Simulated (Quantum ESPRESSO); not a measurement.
# A self-consistent single point of BaF₂ (Fm-3m, 3 atoms in the cell) with Quantum ESPRESSO

Method: PBE, PSlibrary ultrasoft (PBE, semicore) pseudopotentials (plane waves; Quantum ESPRESSO).

The input file:

```fortran
&control
   calculation = 'scf',
   prefix = 'pwscf',
   outdir = './work',
   pseudo_dir = './',
   tprnfor = .true.,
   tstress = .true.,
/
&system
   ibrav = 2,
   celldm(1) = 11.6811530668,
   nat = 3,
   ntyp = 2,
   ecutwfc = 55,
   ecutrho = 330,
   occupations = 'smearing',
   smearing = 'fd',
   degauss = 0.000734986,
/
&electrons
   conv_thr = 1.0e-11,
   mixing_beta = 0.4,
/
ATOMIC_SPECIES
Ba   137.3270  Ba.pbe-spn-rrkjus_psl.1.0.0.UPF
F     18.9984  F.pbe-n-rrkjus_psl.1.0.0.UPF
ATOMIC_POSITIONS crystal
Ba    0.0000000000    0.0000000000    0.0000000000
F     0.2500000000    0.2500000000    0.2500000000
F     0.7500000000    0.7500000000    0.7500000000
K_POINTS automatic
3 3 3  0 0 0
```

Output, abridged:

```
     file Ba.pbe-spn-rrkjus_psl.1.0.0.UPF: wavefunction(s)  5S 6S renormalized
     file F.pbe-n-rrkjus_psl.1.0.0.UPF: wavefunction(s)  2S renormalized
     G-vector sticks info
     --------------------
     sticks:   dense  smooth     PW     G-vecs:    dense   smooth      PW
     Sum        1555    1039    301                40533    22123    3383

     bravais-lattice index     =            2
     lattice parameter (alat)  =      11.6812  a.u.
     unit-cell volume          =     398.4714 (a.u.)^3
     number of atoms/cell      =            3
     number of atomic types    =            2
     number of electrons       =        24.00
     number of Kohn-Sham states=           16
     kinetic-energy cutoff     =      55.0000  Ry
     charge density cutoff     =     330.0000  Ry
     scf convergence threshold =      1.0E-11
     mixing beta               =       0.4000
     number of iterations used =            8  plain     mixing
     Exchange-correlation= PBE
                           (   1   4   3   4   0   0   0)

     crystal axes: (cart. coord. in units of alat)
               a(1) = (  -0.500000   0.000000   0.500000 )
               a(2) = (   0.000000   0.500000   0.500000 )
               a(3) = (  -0.500000   0.500000   0.000000 )

     reciprocal axes: (cart. coord. in units 2 pi/alat)
               b(1) = ( -1.000000 -1.000000  1.000000 )
               b(2) = (  1.000000  1.000000  1.000000 )
               b(3) = ( -1.000000  1.000000 -1.000000 )

     ./Ba.pbe-spn-rrkjus_psl.1.0.0.UPF
     Pseudo is Ultrasoft + core correction, Zval = 10.0
     Using radial grid of 1251 points,  7 beta functions with:
     Q(r) pseudized with 0 coefficients

     ./F.pbe-n-rrkjus_psl.1.0.0.UPF
     Pseudo is Ultrasoft + core correction, Zval =  7.0
     Using radial grid of 1105 points,  4 beta functions with:
     Q(r) pseudized with 0 coefficients

     atomic species   valence    mass     pseudopotential
     Ba               10.00   137.32700     Ba( 1.00)
     F                 7.00    18.99840     F ( 1.00)

     48 Sym. Ops., with inversion, found

   Cartesian axes

     site n.     atom                  positions (alat units)
         1        Ba     tau(   1) = (   0.0000000   0.0000000   0.0000000  )
         2        F      tau(   2) = (  -0.2500000   0.2500000   0.2500000  )
         3        F      tau(   3) = (  -0.7500000   0.7500000   0.7500000  )

     number of k points=     4  Fermi-Dirac smearing, width (Ry)=  0.0007
                       cart. coord. in units 2pi/alat
        k(    1) = (   0.0000000   0.0000000   0.0000000), wk =   0.0740741
        k(    2) = (  -0.3333333   0.3333333  -0.3333333), wk =   0.5925926
        k(    3) = (   0.0000000   0.6666667   0.0000000), wk =   0.4444444
        k(    4) = (   0.6666667  -0.0000000   0.6666667), wk =   0.8888889

     Dense  grid:    40533 G-vectors     FFT dimensions: (  48,  48,  48)

     Smooth grid:    22123 G-vectors     FFT dimensions: (  40,  40,  40)

     Initial potential from superposition of free atoms

     starting charge      23.9834, renormalised to      24.0000

     Self-consistent Calculation

     iteration #  1     ecut=    55.00 Ry     beta= 0.40
     Davidson diagonalization with overlap
     ethr =  1.00E-02,  avg # of iterations =  4.5

     total energy              =    -160.59454860 Ry
     estimated scf accuracy    <       0.43079328 Ry

     iteration #  2     ecut=    55.00 Ry     beta= 0.40
     Davidson diagonalization with overlap
     ethr =  1.79E-03,  avg # of iterations =  2.0

     total energy              =    -160.69570780 Ry
     estimated scf accuracy    <       0.03143012 Ry

     iteration #  3     ecut=    55.00 Ry     beta= 0.40
     Davidson diagonalization with overlap
     ethr =  1.31E-04,  avg # of iterations =  2.8

     total energy              =    -160.69940704 Ry
     estimated scf accuracy    <       0.00818926 Ry

   [... 8 blocks of this kind left out ...]

     iteration # 12     ecut=    55.00 Ry     beta= 0.40
     Davidson diagonalization with overlap
     ethr =  2.52E-12,  avg # of iterations =  2.5

     total energy              =    -160.69988288 Ry
     estimated scf accuracy    <          6.1E-11 Ry

     iteration # 13     ecut=    55.00 Ry     beta= 0.40
     Davidson diagonalization with overlap
     ethr =  2.56E-13,  avg # of iterations =  2.0

     End of self-consistent calculation

          k = 0.0000 0.0000 0.0000 (  2733 PWs)   bands (ev):

   -19.7941 -15.6841 -15.6161  -4.6045  -4.6045  -4.6045   1.7443   1.7443
     1.7443   3.1669   3.1669   3.1669  10.0822  12.5090  12.5090  14.7425

          k =-0.3333 0.3333-0.3333 (  2761 PWs)   bands (ev):

   -19.6290 -15.8505 -15.7361  -4.7372  -4.7298  -4.7298   2.0646   2.0646
     2.5908   2.7140   3.0882   3.0882  11.7798  12.4907  12.4907  13.7591

   [... 2 blocks of this kind left out ...]

     the Fermi energy is     6.1583 ev

!    total energy              =    -160.69988288 Ry
     estimated scf accuracy    <          5.3E-12 Ry
     smearing contrib. (-TS)   =       0.00000000 Ry
     internal energy E=F+TS    =    -160.69988288 Ry

     The total energy is F=E-TS. E is the sum of the following terms:
     one-electron contribution =     -58.18271837 Ry
     hartree contribution      =      43.25005863 Ry
     xc contribution           =     -39.68706324 Ry
     ewald contribution        =    -106.08015989 Ry

     convergence has been achieved in  13 iterations

     Forces acting on atoms (cartesian axes, Ry/au):

     atom    1 type  1   force =     0.00000000    0.00000000   -0.00000000
   [... zero for the other atoms too ...]

     Total force =     0.000000     Total SCF correction =     0.000000

          total   stress  (Ry/bohr**3)                   (kbar)     P=       20.45
   0.00013904  -0.00000000   0.00000000           20.45       -0.00        0.00
  -0.00000000   0.00013904   0.00000000           -0.00       20.45        0.00
   0.00000000  -0.00000000   0.00013904            0.00       -0.00       20.45

   JOB DONE.
```

The run converged in 13 iterations.

The starting cell has typed, rounded lattice constants, without a prior relaxation at this level. Its lattice was rescaled by up to half a per cent.
